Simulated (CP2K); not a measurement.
## Several settings converged on MgB₂ (P6mm, 3 atoms in the cell)

```xyz
3
Lattice="3.1054 0.0000 0.0000 -1.5527 2.6894 0.0000 0.0000 0.0000 3.5376" Properties=species:S:1:pos:R:3 pbc="T T T"
Mg     0.0000     0.0000     0.0500
B      0.0000     1.7929     1.7688
B      1.5527     0.8965     1.7688
```

Base method: PBEsol, GPW, DZVP-MOLOPT-SR-GTH basis, GTH-PBE potentials (GTH_POTENTIALS) in CP2K 2026.2.

Base settings: CUTOFF = 1000 Ry; REL_CUTOFF = 40 Ry; SMEAR/METHOD = FERMI_DIRAC; ELECTRONIC_TEMPERATURE = 1160.45 K; KPOINTS/SCHEME = MONKHORST-PACK 6 6 4; GAMMA_CENTERED = T; XC_FUNCTIONAL = PBE:PBESOL; Mg/BASIS_SET = DZVP-MOLOPT-SR-GTH-q10; Mg/POTENTIAL = GTH-PBE-q10; B/BASIS_SET = DZVP-MOLOPT-SR-GTH-q3.

**The k-point mesh**

Moved along: GAMMA_CENTERED.

The second cell is the first with its lattice scaled by 0.98.

Only quantities that move along the ladder and can be compared are tabulated.

| KPOINTS/SCHEME | free energy less the last step's (meV/atom) | energy of the compressed cell less the first (meV/atom) | pressure (GPa) | largest difference of a force vector from the last step's (eV/Å) |
|---|---|---|---|---|
| MONKHORST-PACK 2 2 2 | 439.88 | 13.20 | -0.84 | 0.096 |
| MONKHORST-PACK 3 3 3 | 46.97 | 5.96 | -2.89 | 0.003 |
| MONKHORST-PACK 5 5 4 | -5.75 | 8.41 | -2.19 | 0.001 |
| MONKHORST-PACK 6 6 4 | -1.98 | 9.20 | -1.98 | 0.007 |
| MONKHORST-PACK 7 7 5 | -13.83 | 9.01 | -2.02 | 0.004 |
| MONKHORST-PACK 9 9 7 | -2.34 | 9.63 | -1.85 | 0.003 |
| MONKHORST-PACK 10 10 7 | 0.00 | 9.51 | -1.87 | 0.000 |

Coarsest KPOINTS/SCHEME that holds the forces within 0.01 eV/Å of the last step, with all finer ones: MONKHORST-PACK 3 3 3; the step before is off by 0.096 eV/Å.

Coarsest KPOINTS/SCHEME that holds the free energy within 5 meV/atom of the last step, with all finer ones: MONKHORST-PACK 9 9 7; the step before is off by 14 meV/atom.

Coarsest KPOINTS/SCHEME that holds the energy of the compressed cell less the first within 1 meV/atom of the last step, with all finer ones: MONKHORST-PACK 6 6 4; the step before is off by 1.1 meV/atom.

**The k-point mesh at a smearing width of 0.02 eV**

In this ladder: ELECTRONIC_TEMPERATURE = 232.09 K. Moved along: GAMMA_CENTERED.

Only quantities that move along the ladder and can be compared are tabulated.

| KPOINTS/SCHEME | free energy less the last step's (meV/atom) | pressure (GPa) | largest difference of a force vector from the last step's (eV/Å) |
|---|---|---|---|
| MONKHORST-PACK 4 4 3 | 46.60 | -2.10 | 0.011 |
| MONKHORST-PACK 5 5 4 | -4.01 | -2.21 | 0.001 |
| MONKHORST-PACK 6 6 5 | 2.86 | -1.77 | 0.011 |
| MONKHORST-PACK 8 8 6 | 2.08 | -1.84 | 0.002 |
| MONKHORST-PACK 9 9 7 | -0.49 | -1.82 | 0.008 |
| MONKHORST-PACK 13 13 10 | 0.00 | -2.01 | 0.000 |

Coarsest KPOINTS/SCHEME that holds the free energy within 5 meV/atom of the last step, with all finer ones: MONKHORST-PACK 5 5 4; the step before is off by 47 meV/atom.

Coarsest KPOINTS/SCHEME that holds the pressure within 0.05 GPa: not settled: the last two steps still differ by 0.18 GPa, over half the tolerance, so the ladder does not show it.

Coarsest KPOINTS/SCHEME that holds the forces within 0.01 eV/Å: not settled: the last two steps still differ by 0.008 eV/Å, over half the tolerance, so the ladder does not show it.

**The k-point mesh at a smearing width of 0.3 eV**

In this ladder: ELECTRONIC_TEMPERATURE = 3481.36 K. Moved along: GAMMA_CENTERED.

Only quantities that move along the ladder and can be compared are tabulated.

| KPOINTS/SCHEME | free energy less the last step's (meV/atom) | pressure (GPa) |
|---|---|---|
| MONKHORST-PACK 4 4 3 | 35.16 | -1.56 |
| MONKHORST-PACK 5 5 4 | 1.05 | -1.87 |
| MONKHORST-PACK 6 6 5 | -1.25 | -1.71 |
| MONKHORST-PACK 9 9 7 | 0.37 | -1.66 |
| MONKHORST-PACK 13 13 10 | 0.00 | -1.67 |

Coarsest KPOINTS/SCHEME that holds the pressure within 0.1 GPa of the last step, with all finer ones: MONKHORST-PACK 6 6 5; the step before is off by 0.20 GPa.

Coarsest KPOINTS/SCHEME that holds the free energy within 2 meV/atom of the last step, with all finer ones: MONKHORST-PACK 5 5 4; the step before is off by 35 meV/atom.

On the base run: the starting cell has typed, rounded lattice constants, without a prior relaxation at this level. Its lattice was rescaled by up to half a per cent. One atom was moved a little off its site on purpose. Values carry the incompleteness of an atom-centred basis. The potentials were made for another functional than the one used. Without a gap this mesh is coarse (it stands for a supercell whose shortest vector is 14 Å).
